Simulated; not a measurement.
The reference is LaN (space group P4/nmm, No. 129; a = 3.7076 Å, c = 5.2615 Å; a model cell, its experimental status unchecked; relaxed with 0.1 eV smearing). Axes: x, y, z lie along a, b, c of the conventional cell.

Level of theory: plane-wave PAW DFT at the PBEsol level (unnamed code 420 eV), no spin-orbit coupling.

Strains are applied to the cell and any free atomic positions relax.

One change was made to it. Results:

```json
[
 {"quantity": "energy relative to the base (free energy F)", "base": "0 meV/atom", "after": "+16 meV/atom"},
 {"quantity": "largest internal atomic displacement", "base": "–", "after": "0.196 Å"}
]
```

### Question
Name the change that was made.
A) tensor shear ε_yz = +3.82 %
B) strain tensor (xx, yy, zz, yz, xz, xy) = (−0.50, +0.73, −1.15, −1.39, +0.35, +1.21) %
C) isotropic strain −2.76 %
D) strain tensor (xx, yy, zz, yz, xz, xy) = (+1.09, +0.45, +1.73, −0.23, −0.07, +0.24) %

### Answer
A, tensor shear ε_yz = +3.82 %. For comparison, the energy relative to the base in the other runs: isotropic strain −2.76 % gives +52 meV/atom; strain tensor (xx, yy, zz, yz, xz, xy) = (−0.50, +0.73, −1.15, −1.39, +0.35, +1.21) % gives +4.6 meV/atom; strain tensor (xx, yy, zz, yz, xz, xy) = (+1.09, +0.45, +1.73, −0.23, −0.07, +0.24) % gives +7.7 meV/atom.

Stability against distortions was not tested. The base started in Pnma and relaxed to P4/nmm at this level. All final runs are without spin polarisation.
